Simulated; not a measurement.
Band structure of AlB₂ (P6/mmm, 3 atoms in the cell).

```
CELL_PARAMETERS angstrom
      2.98931     0.00000     0.00000
     -1.49465     2.58881     0.00000
      0.00000     0.00000     3.26026
ATOMIC_POSITIONS crystal
  Al 0.00000 0.00000 0.00000
  B  0.66667 0.33333 0.50000
  B  0.33333 0.66667 0.50000
```

Method of the run: PBE (plane waves, PAW).

Settings: basis.ecutwfc = 30.9 Ry; kpoints.mp_grid.grid = 17 17 13; hamiltonian.xc = pbe; hamiltonian.pseudopotentials = {kind: paw} (the program's default PAW files); scf.occupations.method = fermi_dirac; scf.occupations.width = 0.0037 Ry; kpoints.band_path.npoints = 8.

The starting cell comes from a database of computed structures (which also holds hypothetical and non-ambient phases and stackings), without a prior relaxation at this level. Its lattice was rescaled by a random factor within 2.5 % of one.

Levels in eV from the Fermi level, bands 1 to 8:
| point | 1 | 2 | 3 | 4 | 5 | 6 | 7 | 8 |
|---|---|---|---|---|---|---|---|---|
| Γ | -15.94 | -5.30 | -1.64 | -1.64 | -0.72 | 3.41 | 3.41 | 7.03 |
| M | -11.43 | -11.22 | -4.72 | -1.51 | 1.01 | 1.31 | 3.30 | 4.00 |
| K | -10.05 | -10.05 | -9.45 | 0.21 | 0.21 | 4.20 | 4.20 | 5.17 |
| A | -13.88 | -11.46 | -0.99 | -0.99 | 4.50 | 4.50 | 6.47 | 9.34 |
| L | -9.71 | -9.68 | -7.01 | -5.15 | -4.04 | 3.74 | 4.83 | 4.86 |
| H | -8.45 | -8.45 | -8.23 | -5.30 | -5.30 | -1.60 | 9.01 | 11.17 |

Bands cross the Fermi level along this path, so the cell is metallic at this level.

Keys are those of the program.
